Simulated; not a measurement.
Starting geometry of a relaxation of a model of amorphous Al₂₈O₄₅B₂, as a machine-learned potential (CHGNet) left it. It is a model cell: composition and starting density were chosen by hand, and all elements were melted together.

```
CELL_PARAMETERS angstrom
      9.38329     0.00000     0.00000
      0.00000     9.38329     0.00000
      0.00000     0.00000     9.38329
ATOMIC_POSITIONS crystal
  Al 0.70517 0.38484 0.00962
  Al 0.63642 0.16684 0.77270
  Al 0.92549 0.62773 0.27183
  Al 0.14034 0.18836 0.50692
  Al 0.10048 0.31134 0.02809
  Al 0.35368 0.47681 0.05558
  Al 0.26424 0.79192 0.96250
  Al 0.26254 0.01951 0.21440
  Al 0.97079 0.59742 0.91634
  Al 0.60186 0.20385 0.43217
  Al 0.72443 0.62884 0.67265
  Al 0.86394 0.18334 0.22840
  Al 0.39739 0.03301 0.70480
  Al 0.58525 0.69541 0.98393
  Al 0.86765 0.08098 0.96321
  Al 0.08518 0.87583 0.46459
  Al 0.44608 0.68861 0.65275
  Al 0.86759 0.87445 0.74763
  Al 0.91118 0.34216 0.74288
  Al 0.41086 0.18184 0.02396
  Al 0.87600 0.40123 0.45693
  Al 0.99813 0.86087 0.12503
  Al 0.62503 0.86316 0.48304
  Al 0.35878 0.45215 0.45665
  Al 0.20545 0.51357 0.77623
  Al 0.60009 0.57960 0.34541
  Al 0.11372 0.02746 0.78779
  Al 0.55215 0.91812 0.21675
  O  0.78132 0.53032 0.34034
  O  0.02973 0.48615 0.74668
  O  0.66619 0.55525 0.07658
  O  0.56624 0.65587 0.79645
  O  0.60519 0.86766 0.04445
  O  0.02315 0.93147 0.63744
  O  0.78014 0.24869 0.38066
  O  0.38703 0.60515 0.34038
  O  0.62077 0.02192 0.37495
  O  0.57870 0.62492 0.53566
  O  0.63131 0.76814 0.31568
  O  0.22172 0.33054 0.40537
  O  0.25277 0.39305 0.91152
  O  0.76354 0.81301 0.59805
  O  0.22388 0.16005 0.06652
  O  0.52101 0.37642 0.39514
  O  0.32962 0.53111 0.63428
  O  0.22962 0.75195 0.47607
  O  0.84145 0.69476 0.81756
  O  0.23424 0.12616 0.65878
  O  0.72559 0.32221 0.82484
  O  0.02934 0.27565 0.22438
  O  0.18459 0.87682 0.11057
  O  0.37293 0.85950 0.29621
  O  0.15399 0.66701 0.87981
  O  0.47651 0.12120 0.85949
  O  0.80095 0.46438 0.61677
  O  0.97879 0.80217 0.32699
  O  0.98028 0.26617 0.56927
  O  0.54516 0.15966 0.60859
  O  0.93497 0.42377 0.99200
  O  0.20266 0.44242 0.16774
  O  0.95241 0.68210 0.09224
  O  0.76040 0.21389 0.07347
  O  0.00867 0.19218 0.86482
  O  0.44365 0.07573 0.17545
  O  0.15360 0.04029 0.38233
  O  0.39264 0.66000 0.02193
  O  0.98484 0.92630 0.90884
  O  0.03279 0.49218 0.36073
  O  0.90440 0.01885 0.14920
  O  0.46748 0.87650 0.60888
  O  0.76328 0.03228 0.80642
  O  0.27808 0.92648 0.82862
  O  0.49573 0.35014 0.04810
  B  0.12238 0.38822 0.28706
  B  0.32714 0.74197 0.36797
```

The numbers are results of PBE, scalar-relativistic without spin-orbit coupling (plane waves to 420 eV, PAW), not measurements. Sampling: the zone centre alone; Fermi-Dirac width 0.02 eV; no spin polarisation. The cell is held.

Cut-offs for bonds: Al-Al 2.66 Å, Al-O 2.40 Å, Al-B 2.25 Å, O-O 1.58 Å, O-B 1.80 Å, B-B 1.97 Å. Two cations that share two anions don't count as bonded, nor two that share one unless they lie closer than Al-Al 2.59 Å, Al-B 2.19 Å, B-B 1.80 Å.

### Question
What does the relaxation do?

### Answer
The energy falls by 1 meV/atom in 8 steps, and the largest force component goes from 0.36 to 0.027 eV/Å. The calculation finished and met its thresholds. Stress components of up to 4.0 GPa stay. Mean coordination at one set of cut-offs (metal atoms count anions alone where O, N, F or Cl are present): Al 4.57 to 4.57, O 3.00 to 3.00, B 3.50 to 3.50.

### Question
Which 12 atoms move most, and how (Å, apart from the cell's own change and a common shift)?

### Answer

| atom | dx | dy | dz |
|---|---|---|---|
| Al1 | 0.24 | 0.05 | -0.02 |
| O31 | 0.10 | 0.02 | -0.13 |
| O73 | -0.04 | 0.03 | 0.12 |
| O46 | -0.07 | -0.03 | -0.09 |
| O44 | -0.01 | -0.01 | 0.09 |
| O29 | -0.05 | -0.05 | -0.06 |
| Al19 | 0.01 | -0.02 | -0.07 |
| O49 | 0.07 | -0.01 | -0.02 |
| O56 | -0.06 | 0.01 | 0.00 |
| O59 | 0.00 | 0.02 | 0.06 |
| Al20 | 0.02 | 0.04 | 0.05 |
| O30 | 0.00 | -0.04 | 0.04 |
